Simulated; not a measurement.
Density of states of ZrIn₃ (I4/mmm, 8 atoms in the cell).

```
ZrIn3
1.0
   -2.16310     2.16310     9.55334
    2.16310    -2.16310     9.55334
    2.16310     2.16310    -9.55334
Zr In
2 6
Cartesian
  0.00000   0.00000  16.83337
  0.00000   0.00000   2.27331
  2.16310   0.00000   0.00000
  0.00000   2.16310   0.00000
  0.00000   2.16310   4.77667
  2.16310   0.00000   4.77667
  0.00000   0.00000  11.92008
  0.00000   0.00000   7.18660
```

Level of theory: PBEsol, default PAW files made with PBE (plane waves).

SCF settings: kpoints.mp_grid.grid = 5 5 5; hamiltonian.xc = pbesol; hamiltonian.pseudopotentials = {kind: paw} (the program's default PAW files); scf.occupations.method = cold; scf.occupations.width = 0.1 eV. Keys of the DOS step: output.dos.nscf_kmesh.grid = 8 8 8; output.dos.method = {smearing: {sigma: 0.02}} eV.

The starting cell comes from a database of computed structures (which also holds hypothetical and non-ambient phases and stackings), without a prior relaxation at this level.

Total DOS (both spins), as means of the tabulated values in each energy bin; the zero is the program's Fermi level or highest filled level, and the curve is cut to this window:

```
E (eV) | states/eV/cell
    -7.75 | ######## 1.68
    -7.25 | ######## 1.68
    -6.75 | ######### 1.82
    -6.25 | ############## 2.70
    -5.75 | ########## 1.95
    -5.25 | ########### 2.22
    -4.75 | ############### 2.93
    -4.25 | ############ 2.44
    -3.75 | ######## 1.67
    -3.25 | ################ 3.22
    -2.75 | ################# 3.38
    -2.25 | ###################### 4.45
    -1.75 | ########################### 5.38
    -1.25 | ############################## 5.97
    -0.75 | ################### 3.87
    -0.25 | ############# 2.55
     0.25 | ############## 2.69
     0.75 | ########################### 5.37
```

The curve is finite on both sides of zero, so the compound is a metal at this level. With a smearing of 0.02 eV on an 8 × 8 × 8 mesh, the fine structure within a bin is partly sampling noise.

Keys are those of the program.
